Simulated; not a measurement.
A15 V3Si (cubic form, which distorts at low temperature) was calculated with r²SCAN (PAW).

The run printed, among other lines:

```
Crystal: 8 atoms, lattice volume = 108.493 Å³
Basis set: ecut = 560 eV, 3239 PW (Γ), exchange–correlation on 120×120×120 points (27 copies of the dense FFT grid, shifted against one another)
Bands: 52, of which v1, the nominal top of the filled ones, is band 43 counted from 1 (42 counted from 0)
Symmetry: 48 space group operations
Space group: Pm-3n (ITA 223), of the structure as read, at distance tolerance 4.8e-5 Å
k-points: 84 of 1728
Functional: x = r2scan, c = r2scan; τ floored in thin density (d = 2e-4 eV/Å³)
SCF iter   1: F=—  HF=-18784.273194 eV  |F-HF|=—  |Δ(HF+E_count)|=         —  Δρ=1.68e-2  dr2=2.48e-1  dr2_τ=1.34e-1
SCF iter   2: F=—  HF=-18784.418395 eV  |F-HF|=—  |Δ(HF+E_count)|=   1.45e-1  Δρ=3.75e-3  dr2=9.18e-3  dr2_τ=1.78e-3
  ...
SCF iter   7: F=—  HF=-18784.422863 eV  |F-HF|=—  |Δ(HF+E_count)|=   5.21e-7  Δρ=5.56e-6  dr2=1.66e-8  dr2_τ=1.91e-9
SCF iter   8: F=-18784.422863 eV  HF=-18784.422863 eV  |F-HF|=3.64e-11  |Δ(HF+E_count)|=   5.52e-9  Δρ=7.67e-7  dr2=5.61e-10  dr2_τ=3.08e-11
SCF 1 converged in 8 iterations: F = -18784.422863 eV  dr2 = 5.61e-10
SCF converged after 8 iterations
Free energy (F): -18784.422863 eV
Internal energy: -18784.317715 eV  (E = F + TS)
E sigma→0 (E₀):  -18784.370289 eV
Fermi energy:    14.989180 eV
--- Forces (eV/Å), atoms counted from 1 ---
  atom   1  V      0.00000000    -0.00000000    -0.00000000
  atom   2  V     -0.00000000     0.00000000    -0.00000000
  atom   3  V      0.00000000     0.00000000    -0.00000000
  atom   4  V      0.00000000     0.00000000     0.00000000
  atom   5  V     -0.00000000     0.00000000    -0.00000000
  atom   6  V     -0.00000000     0.00000000    -0.00000000
  atom   7  Si    -0.00000000     0.00000000    -0.00000000
  atom   8  Si    -0.00000000     0.00000000     0.00000000
--- Stress (GPa, compression-positive) ---
      -10.614182       0.000000       0.000000
        0.000000     -10.614182       0.000000
        0.000000      -0.000000     -10.614182
  P = ⅓ Tr σ = -10.6142 GPa (-106.142 kbar)
```

Q: Write an input file that could have produced this run (the log leaves some choices open).

A: This is not unique; one that fits is 
Input:
```yaml
crystal:
  lattice:
    - [4.7694394167, 0.0, 0.0]
    - [0.0, 4.7694394167, 0.0]
    - [0.0, 0.0, 4.7694394167]
  atoms:
    - { symbol: V, position: [0.25, 0.0, 0.5] }
    - { symbol: V, position: [0.5, 0.25, 0.0] }
    - { symbol: V, position: [0.5, 0.75, 0.0] }
    - { symbol: V, position: [0.75, 0.0, 0.5] }
    - { symbol: V, position: [0.0, 0.5, 0.75] }
    - { symbol: V, position: [0.0, 0.5, 0.25] }
    - { symbol: Si, position: [0.5, 0.5, 0.5] }
    - { symbol: Si, position: [0.0, 0.0, 0.0] }
basis:
  ecutwfc: 560
  ecutrho_ratio: 4
  xc_grid: 3
kpoints:
  mp_grid: { grid: [12, 12, 12] }
hamiltonian:
  xc: r2scan
  dispersion: none
  pseudopotentials: { kind: paw }
scf:
  occupations: { method: fermi_dirac, width: 0.05 }
  convergence: { dr2_threshold: 0.0000000008 }
output:
  forces: true
  stress: true
  eigenvalues: true
```

The cell is one volume of an energy–volume scan, off the minimum.

The PAW data were made under PBE.

Note: symmetry holds this phase in the static calculation, where it need not be a minimum.
